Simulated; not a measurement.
We look at the energy of the reaction as written. Reaction: 102 Al (fcc) + 5 H2 (gas) → cell A. The sign is products less reactants.

Cell A: a cell of 108 sites of Al (fcc, Fm-3m) with composition Al102H10, with 6 neighbouring Al sites empty and 5 H2 molecules in the void they leave; spin state with PBE: run without spin, k-point mesh 3×3×3.
```
CELL_PARAMETERS angstrom
     11.94729     0.00000     0.00000
      0.00000    11.94729     0.00000
      0.00000     0.00000    11.94729
ATOMIC_POSITIONS crystal
  Al 0.00000 0.00000 0.00000
  Al 0.00000 0.16667 0.16610
  Al 0.16667 0.00000 0.16610
  Al 0.16709 0.16709 0.00000
  Al 0.00000 0.00000 0.33520
  Al 0.00000 0.16821 0.50000
  Al 0.16821 0.00000 0.50000
  Al 0.16535 0.16535 0.33240
  Al 0.00000 0.00000 0.66480
  Al 0.00000 0.16667 0.83390
  Al 0.16667 0.00000 0.83390
  Al 0.16535 0.16535 0.66760
  Al 0.00000 0.33523 0.00000
  Al 0.00000 0.50000 0.16727
  Al 0.16622 0.33354 0.16527
  Al 0.16976 0.50000 0.00000
  Al 0.00000 0.33320 0.33301
  Al 0.00000 0.50000 0.50000
  Al 0.16730 0.33315 0.50000
  Al 0.16737 0.50000 0.33385
  Al 0.00000 0.33320 0.66699
  Al 0.00000 0.50000 0.83273
  Al 0.16622 0.33354 0.83473
  Al 0.16737 0.50000 0.66615
  Al 0.00000 0.66477 0.00000
  Al 0.00000 0.83333 0.16610
  Al 0.16622 0.66646 0.16527
  Al 0.16709 0.83291 0.00000
  Al 0.00000 0.66680 0.33301
  Al 0.00000 0.83179 0.50000
  Al 0.16730 0.66685 0.50000
  Al 0.16535 0.83465 0.33240
  Al 0.00000 0.66680 0.66699
  Al 0.00000 0.83333 0.83390
  Al 0.16622 0.66646 0.83473
  Al 0.16535 0.83465 0.66760
  Al 0.33523 0.00000 0.00000
  Al 0.33354 0.16622 0.16527
  Al 0.50000 0.00000 0.16727
  Al 0.50000 0.16976 0.00000
  Al 0.33320 0.00000 0.33301
  Al 0.33315 0.16730 0.50000
  Al 0.50000 0.00000 0.50000
  Al 0.50000 0.16737 0.33385
  Al 0.33320 0.00000 0.66699
  Al 0.33354 0.16622 0.83473
  Al 0.50000 0.00000 0.83273
  Al 0.50000 0.16737 0.66615
  Al 0.33440 0.33440 0.00000
  Al 0.33636 0.50000 0.17155
  Al 0.50000 0.33636 0.17155
  Al 0.50000 0.50000 0.00000
  Al 0.33129 0.33129 0.33112
  Al 0.33129 0.33129 0.66888
  Al 0.33636 0.50000 0.82845
  Al 0.50000 0.33636 0.82845
  Al 0.33440 0.66560 0.00000
  Al 0.33354 0.83378 0.16527
  Al 0.50000 0.66364 0.17155
  Al 0.50000 0.83024 0.00000
  Al 0.33129 0.66871 0.33112
  Al 0.33315 0.83270 0.50000
  Al 0.50000 0.83263 0.33385
  Al 0.33129 0.66871 0.66888
  Al 0.33354 0.83378 0.83473
  Al 0.50000 0.66364 0.82845
  Al 0.50000 0.83263 0.66615
  Al 0.66477 0.00000 0.00000
  Al 0.66646 0.16622 0.16527
  Al 0.83333 0.00000 0.16610
  Al 0.83291 0.16709 0.00000
  Al 0.66680 0.00000 0.33301
  Al 0.66685 0.16730 0.50000
  Al 0.83179 0.00000 0.50000
  Al 0.83465 0.16535 0.33240
  Al 0.66680 0.00000 0.66699
  Al 0.66646 0.16622 0.83473
  Al 0.83333 0.00000 0.83390
  Al 0.83465 0.16535 0.66760
  Al 0.66560 0.33440 0.00000
  Al 0.66364 0.50000 0.17155
  Al 0.83378 0.33354 0.16527
  Al 0.83024 0.50000 0.00000
  Al 0.66871 0.33129 0.33112
  Al 0.83270 0.33315 0.50000
  Al 0.83263 0.50000 0.33385
  Al 0.66871 0.33129 0.66888
  Al 0.66364 0.50000 0.82845
  Al 0.83378 0.33354 0.83473
  Al 0.83263 0.50000 0.66615
  Al 0.66560 0.66560 0.00000
  Al 0.66646 0.83378 0.16527
  Al 0.83378 0.66646 0.16527
  Al 0.83291 0.83291 0.00000
  Al 0.66871 0.66871 0.33112
  Al 0.66685 0.83270 0.50000
  Al 0.83270 0.66685 0.50000
  Al 0.83465 0.83465 0.33240
  Al 0.66871 0.66871 0.66888
  Al 0.66646 0.83378 0.83473
  Al 0.83378 0.66646 0.83473
  Al 0.83465 0.83465 0.66760
  H  0.50000 0.50000 0.53157
  H  0.50000 0.50000 0.46843
  H  0.66998 0.50000 0.53406
  H  0.66998 0.50000 0.46594
  H  0.33002 0.50000 0.53406
  H  0.33002 0.50000 0.46594
  H  0.50000 0.66998 0.53406
  H  0.50000 0.66998 0.46594
  H  0.50000 0.33002 0.53406
  H  0.50000 0.33002 0.46594
```

Reference: Al (fcc, Fm-3m), 108 atoms in the cell, the relaxed perfect crystal repeated, atoms not moved again, k-point mesh 3×3×3 on the run's own vectors.

Reference: an isolated H2 molecule (singlet) in a box of 11 × 11 × 13 Å.

All numbers come from an electronic-structure code, plane waves with PAW, its PAW set soft_1, cutoff 420 eV, 500 eV for r2SCAN. The structures are at rest with PBE+D3(BJ), within the held lattices; other levels are single points on them. Neutral cells; Fermi-Dirac smearing of at most 0.10 eV in the solids, energies taken to zero width. The lattices are those relaxed with PBE+D3(BJ), so at other levels the solids can be strained, which adds to the spread. Larger cells are relaxed from a start prepared with the learned potential CHGNet, on a coarser mesh till forces fall under 0.03 eV/Å, which some starts already meet. A dispersion term (D3(BJ), or D4 for r2SCAN) was computed beside these levels and is taken off wherever the name lacks it. Space groups of crystals are read within 0.01 Å. Nuclei at rest; no vibrational terms. The structures are the rest points that the relaxations reached, not proven lowest. Values are for these cell sizes. Cell A has symmetry P4/mmm within 0.02 Å and got no random move, so less symmetric positions, which may lie lower, weren't tried.

**Question.** Give the value at the level r2SCAN.

**Answer.** 7.71 eV, for 102 Al (fcc) + 5 H2 (gas) → cell A.

**Question.** What do the other levels give, and how wide is the spread?

**Answer.** 
| Functional | value (eV) | less r2SCAN |
|---|---|---|
| PBE | 6.75 | -0.96 |
| PBE+D3(BJ) | 7.30 | -0.41 |
| r2SCAN+D4 | 7.82 | 0.11 |

The levels shown span 1.07 eV, from PBE (6.75) to r2SCAN+D4 (7.82).
